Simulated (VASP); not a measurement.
**CuCl: energy against volume**

CuCl (zinc blende, F-43m, 18.480 Å³/atom and stress up to 0.24 GPa in the relaxed cell, cube axes along x, y and z) under an equal strain ε along all three axes. PBEsol in VASP (plane waves, PAW), 480 eV, 10×10×10 Γ-centred mesh, Gaussian smearing 0.05 eV; ions are relaxed, or left where forces stay under 0.02 eV/Å, within the symmetry of each cell. Against the start cell, which lies near the measured one, the relaxed cell differs by -6.6 % in volume; the values below rest on it.

Here V stands for volume and E for E less E0.

| volume (Å³/atom) | E less E0 (meV/atom) | pressure (GPa) |
|---|---|---|
| 17.3933 | 17.26 | 4.75 |
| 17.6608 | 10.09 | 3.49 |
| 17.9312 | 4.88 | 2.32 |
| 18.2042 | 1.57 | 1.24 |
| 18.4800 | 0.00 | 0.24 |
| 18.7586 | 0.11 | -0.68 |
| 19.0400 | 1.76 | -1.54 |
| 19.3242 | 4.90 | -2.32 |
| 19.6112 | 9.45 | -3.03 |
| 20.1936 | ? | ? |

Task: Fit E against V with the third-order Birch-Murnaghan form, a cubic in V^(-2/3), and predict the withheld value at V = 20.1936.

Result: With u = V^(-2/3) - 0.143, the rows have u = 0.005963, 0.004455, 0.002969, 0.001506, 0.000065, -0.001355, -0.002755, -0.004133, -0.005491. Least squares gives E = -0.030 + 449.0·u + 403167·u² + 1302252·u³. Residuals (row less fit): 0.001, 0.003, -0.011, 0.005, -0.001, 0.011, -0.006, -0.009, 0.005; standard error 0.009 (degrees of freedom: 5). Its minimum lies at u = -0.000558, so V0 = (0.142442)^(-3/2) = 18.60. There d²E/du² = 802000 and d³E/du³ = 7814000, so B0 = (4/9) × 18.60^(-7/3) × 802000 × 0.160218 = 62.3 GPa (the last factor turns the table's units into GPa), and B0' = 4 + (2/3) × 0.142442 × (7814000)/802000 = 4.9. B0' rests on the cubic coefficient alone and has a standard error of 0.1 from these residuals. At the withheld row, u = -0.008148, so E = -0.030 + 449.0 × (-0.008148) + 403167 × (-0.008148)² + 1302252 × (-0.008148)³ = 22.373 meV/atom. The calculation gives 22.25 meV/atom, 0.123 meV/atom below the prediction (0.6 % of the range of E in the table). The row lies outside the fitted rows, so this is an extrapolation. From the scatter of the fitted rows alone, a prediction at this place has a standard error of 0.037 meV/atom, so the miss is 3.3 times that.

Other structures, which can take over under pressure, weren't tried. The same form fitted to the pressure column gives B0' = 5.0; series where the two differ by over 0.4 aren't shown. Rows are the converged runs of the series near zero and its far end, less any whose ions stayed unrelaxed beside relaxed ones; series whose fitted rows scatter by over a few per cent of the range, as at a crossing or softening among them, aren't shown in this form.
